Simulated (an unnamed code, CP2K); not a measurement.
## Code comparison for LuBi₂ClO₄ (P4/mmm, 8 atoms in the cell)

Self-consistent single point.

```
CELL_PARAMETERS angstrom
      3.85715     0.00000     0.00000
      0.00000     3.85715     0.00000
      0.00000     0.00000     9.01524
ATOMIC_POSITIONS crystal
  Lu 0.00000 0.00000 0.00000
  Bi 0.50000 0.50000 0.27571
  Bi 0.50000 0.50000 0.72429
  Cl 0.00000 0.00000 0.50000
  O  0.50000 0.00000 0.85157
  O  0.50000 0.00000 0.14843
  O  0.00000 0.50000 0.85157
  O  0.00000 0.50000 0.14843
```

Shared settings, as the unnamed code writes them: kpoints.mp_grid.grid = 7 7 3; scf.occupations.method = fixed. Potentials and cutoffs stand in the table.

```tsv
code	model	pressure (GPa)	largest force (eV/Å)	gap on the mesh (eV)	cutoff
CP2K	PBEsol, GPW, DZVP-MOLOPT-SR-GTH basis, GTH-PBE potentials (GTH_POTENTIALS)	0.29	0.471	1.095	grid 500 Ry
unnamed code	PBEsol, default PAW files made with PBE	-4.10	0.392	1.289	default
```

Size of the force on each atom (eV/Å): Sizes of forces hide their directions.

```tsv
code	Lu1	Bi2	Bi3	Cl4	O5	O6	O7	O8
CP2K	0.000	0.471	0.471	0.000	0.254	0.254	0.254	0.254
unnamed code	0.000	0.392	0.392	0.000	0.190	0.190	0.190	0.190
```

Gaps are read on the mesh.

On the unnamed code's run: spin-orbit coupling is off.

The spread over the programs that give each value: pressure within 4.39 GPa; largest force within 0.079 eV/Å; gap on the mesh within 0.194 eV.

CP2K uses small atom-centred bases, whose incompleteness enters pressures, forces and empty levels differently from a plane-wave cutoff. The unnamed code's pressure is given at a fixed set of plane waves, as the other plane-wave codes print theirs; with its correction for the finite basis it is -3.67 GPa (the shift of 0.42 GPa shows how far the cutoff is from converged).

The starting cell comes from a database of computed structures (which also holds hypothetical and non-ambient phases and stackings), without a prior relaxation at this level.

Keys are those of the unnamed code.
